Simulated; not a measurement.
Start of a relaxation of (Si,Ge,C) alloy cell C5Ge25Si24 (diamond start), prepared with a machine-learned potential:

```
CELL_PARAMETERS angstrom
     -0.04140     8.18587     8.20587
      8.14650     0.03770     8.12677
      8.11965     8.07989     0.06458
ATOMIC_POSITIONS crystal
  Ge 0.99687 0.00704 0.01246
  Si 0.99860 0.99471 0.33925
  Ge 0.00060 0.97035 0.67899
  C  0.00433 0.35249 0.99148
  Si 0.00358 0.33931 0.31471
  Ge 0.00781 0.34702 0.67264
  Si 0.00457 0.66105 0.97750
  Ge 0.00192 0.66712 0.35351
  C  0.06403 0.63877 0.65201
  Si 0.32085 0.01313 0.00222
  Si 0.33462 0.99393 0.34187
  Ge 0.33263 0.99277 0.67405
  Si 0.32546 0.34442 0.98530
  Si 0.35495 0.33954 0.34911
  Si 0.34916 0.34954 0.63099
  Ge 0.32816 0.67627 0.99501
  Ge 0.34978 0.63087 0.35188
  C  0.34840 0.65360 0.65076
  Ge 0.65926 0.00151 0.99858
  Ge 0.66563 0.99644 0.33964
  Ge 0.65954 0.96622 0.68298
  Ge 0.67091 0.33742 0.00982
  Si 0.63839 0.33520 0.33937
  Ge 0.65950 0.33400 0.66779
  Si 0.65954 0.68136 0.97272
  Ge 0.66127 0.67450 0.32936
  Si 0.65206 0.68508 0.68461
  Ge 0.06850 0.13020 0.07637
  Ge 0.08297 0.08391 0.41728
  Ge 0.07494 0.08582 0.75072
  Si 0.07825 0.41285 0.06291
  Ge 0.10519 0.40838 0.40865
  Ge 0.08947 0.43433 0.76399
  Ge 0.07062 0.74348 0.08693
  Si 0.09733 0.72871 0.45153
  Ge 0.13126 0.71090 0.71969
  Si 0.40733 0.08993 0.08579
  Si 0.41558 0.09100 0.41807
  Si 0.40920 0.09801 0.74844
  Ge 0.40938 0.41510 0.09541
  C  0.42859 0.40555 0.41786
  Si 0.40804 0.44414 0.72754
  Si 0.41327 0.75379 0.08955
  Si 0.40978 0.73641 0.44270
  Ge 0.40808 0.73143 0.73346
  Si 0.74574 0.08280 0.08466
  Si 0.74613 0.08308 0.42429
  Si 0.74629 0.07353 0.74409
  Ge 0.77875 0.42442 0.07305
  Ge 0.74729 0.41320 0.40506
  Ge 0.74802 0.43105 0.74829
  Si 0.75335 0.74805 0.06326
  Si 0.74838 0.74220 0.43446
  C  0.67584 0.76409 0.77729
```

Level of theory: PBE (plane waves to 420 eV, PAW). No spin–orbit coupling. Its k-point mesh 2×2×2 shifted by 0.5, 0.5, 0.5, Fermi–Dirac width 0.01 eV.

Held fixed: nothing of the cell; free forces relaxed under 0.03 eV/Å.

### Question
What does it relax into, and how much energy is released?

### Answer
The energy falls by 0.946 eV, and the end has space group P1.

```
CELL_PARAMETERS angstrom
     -0.10010     8.19799     8.24137
      8.07934     0.02184     8.11919
      8.08551     8.08257     0.01586
ATOMIC_POSITIONS crystal
  Ge 0.99551 0.00833 0.00410
  Si 0.99671 0.99462 0.34042
  Ge 0.00109 0.98699 0.66692
  C  0.00192 0.34486 0.99826
  Si 0.00151 0.33576 0.32163
  Ge 0.99758 0.34314 0.66994
  Si 0.00143 0.65930 0.99261
  Ge 0.99531 0.66986 0.35274
  C  0.07122 0.63796 0.65168
  Si 0.32900 0.00709 0.99840
  Si 0.33603 0.99462 0.33727
  Ge 0.33479 0.99731 0.66596
  Si 0.32376 0.33940 0.99239
  Si 0.34742 0.34198 0.34852
  Si 0.34929 0.34890 0.63297
  Ge 0.33114 0.67153 0.99571
  Ge 0.34327 0.63966 0.34703
  C  0.34401 0.65839 0.65842
  Ge 0.66430 0.99997 0.00036
  Ge 0.66520 0.99966 0.33585
  Ge 0.66664 0.96815 0.67934
  Ge 0.67100 0.33214 0.00412
  Si 0.63686 0.34039 0.34305
  Ge 0.65924 0.33332 0.66980
  Si 0.66740 0.68323 0.96334
  Ge 0.66284 0.67078 0.33353
  Si 0.66089 0.68506 0.68170
  Ge 0.07324 0.11763 0.07736
  Ge 0.08637 0.08476 0.41073
  Ge 0.08020 0.08333 0.74879
  Si 0.07305 0.40803 0.07118
  Ge 0.09492 0.41393 0.41060
  Ge 0.08281 0.43451 0.75757
  Ge 0.07728 0.74711 0.09002
  Si 0.08776 0.72727 0.45794
  Ge 0.11800 0.72119 0.73022
  Si 0.41394 0.08522 0.08264
  Si 0.41538 0.09162 0.41346
  Si 0.41553 0.09223 0.74591
  Ge 0.41277 0.41364 0.09262
  C  0.42039 0.41068 0.41875
  Si 0.40688 0.44824 0.73102
  Si 0.42008 0.75000 0.08296
  Si 0.40971 0.73380 0.44859
  Ge 0.41231 0.73440 0.73529
  Si 0.74931 0.08137 0.08366
  Si 0.74608 0.08393 0.42249
  Si 0.74814 0.07256 0.74975
  Ge 0.77298 0.42157 0.07265
  Ge 0.74781 0.41285 0.41317
  Ge 0.74453 0.42880 0.74824
  Si 0.75137 0.74815 0.06825
  Si 0.74703 0.74697 0.43037
  C  0.68679 0.76382 0.76969
```
